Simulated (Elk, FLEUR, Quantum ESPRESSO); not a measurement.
## One structure in several programs: TmAlGa (P-6m2, 3 atoms in the cell)

Self-consistent single point.

```
TmAlGa
1.0
    4.40083     0.00000     0.00000
   -2.20042     3.81123     0.00000
    0.00000     0.00000     3.47235
Tm Al Ga
1 1 1
Direct
  0.66667   0.33333   0.00000
  0.00000   0.00000   0.50000
  0.33333   0.66667   0.50000
```
Moments meant for the start (each program seeds them in its own way; μB, in the order of the atoms Tm Al Ga): 2.0 0.0 0.0.

All programs got the same cell, k-point mesh and kind of occupations, while the starting moment on Tm differed (FLEUR started from 1.0 μB) (in Quantum ESPRESSO's words: occupations = smearing; smearing = fermi-dirac; degauss = 0.0073499 Ry; nspin = 2; K_POINTS = automatic 7 7 8 0 0 0); potentials, basis and cutoffs are each program's usual ones.

| code | model | size of the net moment (μB/atom) | k-points | cutoff |
|---|---|---|---|---|
| Quantum ESPRESSO | PBEsol, SSSP 1.1.2 efficiency (PBE) pseudopotentials | 0.43 | 40 | 70 Ry |
| Elk | PBEsol, all-electron FP-LAPW, Elk's shipped species files, default APW+lo basis | 0.42 | 60 | default |
| FLEUR | PBEsol, all-electron FLAPW (FLEUR), scalar-relativistic valence | 0.42 | 40 | Kmax 4.5 1/bohr |

The spread over the programs that give each value: size of the net moment within 0.01 μB/atom.

The starting cell comes from a database of computed structures (which also holds hypothetical and non-ambient phases and stackings), without a prior relaxation at this level. On Quantum ESPRESSO's run: Spin-orbit coupling is off. With one magnetic atom in the cell only a parallel order is possible. With U or open f shells several self-consistent states can exist. The f electrons are in the valence without U or exact exchange, which can misplace them near the Fermi level. Spin-orbit terms, which matter for f shells, are left out.

Task: Why do the programs differ, and what cannot be compared?

Result: Differences of this kind can come from the potentials, where these differ, and from what each basis and cutoff leave unconverged. The zero of total energies and Fermi levels follows the potentials and each program's conventions, so they are not compared here. Elk and FLEUR treat all electrons, but the usual bases taken here (sphere radii, linearisation, local orbitals, empty states) were not tested for convergence, so the values are no reference for the others. Site moments depend on each program's spheres or projections; the total moment of the cell does not. The programs reduce the same mesh by symmetry to different extents, which changes the work and not the result.

Left out of this page: unnamed code (with a known weakness of the program).
